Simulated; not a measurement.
Start from WSe₂ in the 2H-MoS2 type structure (space group P6_3/mmc, No. 194; a = 3.2305 Å, c = 12.4113 Å; layered, stacked along the Cartesian z axis).

Perturbation: cell and atoms relaxed at a pressure of 15 GPa.

Levels (PAW): PBEsol-D3(BJ) (420 eV, without spin-orbit coupling); r2SCAN (500 eV, no SOC); HSE06 (420 eV, scalar-relativistic without spin-orbit coupling).

One geometry, relaxed with PBEsol-D3(BJ), under each level:

| level | band gap | lowest conduction level above the VBM at special points |
|---|---|---|
| PBEsol-D3(BJ) | 0.18 eV | K 0.51 eV; H 1.66 eV; M 1.90 eV; Γ 2.47 eV |
| r2SCAN | (withheld) | (withheld) |
| HSE06 | 0.54 eV | K 0.95 eV; H 2.10 eV; M 2.47 eV; Γ 2.97 eV |

Question: Give the withheld r2SCAN results.

Answer: 
- r2SCAN, band gap: 0.31 eV
- r2SCAN, lowest conduction level above the VBM at special points: K 0.70 eV; H 1.75 eV; M 2.13 eV; Γ 2.53 eV

Single points use the geometry relaxed with PBEsol-D3(BJ). Their cutoffs differ, which shifts pressures a little. HSE06 gaps are upper bounds (no full band path). Spin-orbit coupling, missing from the scalar runs, can matter with W. Load acts through the strain it causes; cell and atoms are relaxed under it. No phonon test of stability was made. Competing high-pressure phases were not computed. The zero or small gap of WSe2 under pressure 15 GPa can change with the level of theory.
